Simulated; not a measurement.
**A computed series for Ba: point defects**

Start from a 12-atom supercell of Ba in the bcc (W type) structure (space group Im-3m, No. 229; a = 5.020 Å) at its relaxed geometry.

One neutral defect a cell, atoms relaxed at fixed cell.

All numbers come from Kohn–Sham DFT with the PBE functional, run with PAW and 420 eV plane waves, no spin-orbit coupling.

```json
[
 {"case": "perfect supercell", "largest displacement of a host atom from its site in the perfect cell": "–", "pressure": "0.0 GPa"},
 {"case": "Sr on a Ba site", "largest displacement of a host atom from its site in the perfect cell": "0.02 Å", "pressure": "-0.1 GPa"},
 {"case": "Ba interstitial (started 2.54 Å from the nearest host atom)", "largest displacement of a host atom from its site in the perfect cell": "1.56 Å", "pressure": "0.9 GPa"},
 {"case": "H interstitial (started 2.65 Å from the nearest host atom), symmetric start", "largest displacement of a host atom from its site in the perfect cell": "0.21 Å", "pressure": "0.0 GPa"}
]
```

The cell is small, so the values are those of an ordered compound at a high defect concentration; dilute-limit values will differ. Defects with a symmetric start kept the site's symmetry and may sit on a saddle; the others started slightly shaken. The final runs are not spin-polarised.
